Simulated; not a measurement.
## (GaN)1/(InN)3 wurtzite (10-10) superlattice on GaN

A (10-10) superlattice of 1 layers of GaN and 3 of InN (both in the wurtzite type), in-plane lattice that of GaN; the cell holds Ga2N8In6.

The numbers are results of PBE (plane waves to 420 eV, PAW), not measurements. No spin–orbit coupling; PBE gaps are too small against experiment. Its k-point mesh 10×6×3, Fermi–Dirac width 0.01 eV.

- period = 12.94 Å
- in-plane lattice vector = 3.218 Å
- PBE gap of the superlattice over the mesh and listed points off it = under 0.05 eV

```xyz
16
Lattice="3.2181 0.0000 0.0000 0.0000 5.2437 0.0000 0.0000 0.0000 12.9422" Properties=species:S:1:pos:R:3 pbc="T T T"
Ga     0.0000    -0.0405    -0.0435
N      0.0000     1.9085     0.0819
Ga     1.6091     2.5814     0.9888
N      1.6091     4.5304     0.8634
In     1.6091    -0.0634     2.9268
N      1.6091     2.0743     2.8624
In     0.0000     2.5525     4.1803
N      0.0000     4.6937     4.2329
In     0.0000    -0.0673     6.3113
N      0.0000     2.0725     6.2634
In     1.6091     2.5546     7.5762
N      1.6091     4.6944     7.6241
In     1.6091    -0.0694     9.7071
N      1.6091     2.0718     9.6545
In     0.0000     2.5585    10.9607
N      0.0000     4.6961    11.0251
```
